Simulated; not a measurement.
Start of a relaxation of (CaSe)6/(AgBr)6 rock salt (001) superlattice on AgBr:

```xyz
24
Lattice="4.1295 0.0000 0.0000 0.0000 4.1295 0.0000 0.0000 0.0000 35.6520" Properties=species:S:1:pos:R:3 pbc="T T T"
Ca     0.0000     0.0000     0.0000
Se     2.0648     2.0648     0.0000
Ca     2.0648     2.0648     3.0220
Se     0.0000     0.0000     3.0220
Ca     0.0000     0.0000     6.0440
Se     2.0648     2.0648     6.0440
Ca     2.0648     2.0648     9.0660
Se     0.0000     0.0000     9.0660
Ca     0.0000     0.0000    12.0880
Se     2.0648     2.0648    12.0880
Ca     2.0648     2.0648    15.1100
Se     0.0000     0.0000    15.1100
Ag     0.0000     0.0000    18.0810
Br     2.0648     2.0648    18.0810
Ag     2.0648     2.0648    21.0010
Br     0.0000     0.0000    21.0010
Ag     0.0000     0.0000    23.9210
Br     2.0648     2.0648    23.9210
Ag     2.0648     2.0648    26.8410
Br     0.0000     0.0000    26.8410
Ag     0.0000     0.0000    29.7610
Br     2.0648     2.0648    29.7610
Ag     2.0648     2.0648    32.6810
Br     0.0000     0.0000    32.6810
```

Level of theory: PBE (plane waves to 420 eV, PAW). Spin–orbit coupling is left out. Its k-point mesh 6×6×1, Fermi–Dirac width 0.01 eV.

Held fixed: cell quantities a, b, angles; free forces relaxed under 0.02 eV/Å.

Question: What does it relax into, and how much energy is released?

Answer: The energy falls by 0.149 eV, and the end has space group P4/nmm, which the start had and the run cannot lower.

```xyz
24
Lattice="4.1295 0.0000 0.0000 0.0000 4.1295 0.0000 0.0000 0.0000 35.5131" Properties=species:S:1:pos:R:3 pbc="T T T"
Ca     0.0000     0.0000    -0.0186
Se     2.0648     2.0648     0.0462
Ca     2.0648     2.0648     3.0359
Se     0.0000     0.0000     3.0135
Ca     0.0000     0.0000     6.0197
Se     2.0648     2.0648     6.0285
Ca     2.0648     2.0648     9.0314
Se     0.0000     0.0000     9.0227
Ca     0.0000     0.0000    12.0153
Se     2.0648     2.0648    12.0376
Ca     2.0648     2.0648    15.0697
Se     0.0000     0.0000    15.0049
Ag     0.0000     0.0000    17.7049
Br     2.0648     2.0648    18.0601
Ag     2.0648     2.0648    20.9875
Br     0.0000     0.0000    20.8531
Ag     0.0000     0.0000    23.7651
Br     2.0648     2.0648    23.8509
Ag     2.0648     2.0648    26.7991
Br     0.0000     0.0000    26.7133
Ag     0.0000     0.0000    29.5766
Br     2.0648     2.0648    29.7110
Ag     2.0648     2.0648    32.8593
Br     0.0000     0.0000    32.5041
```
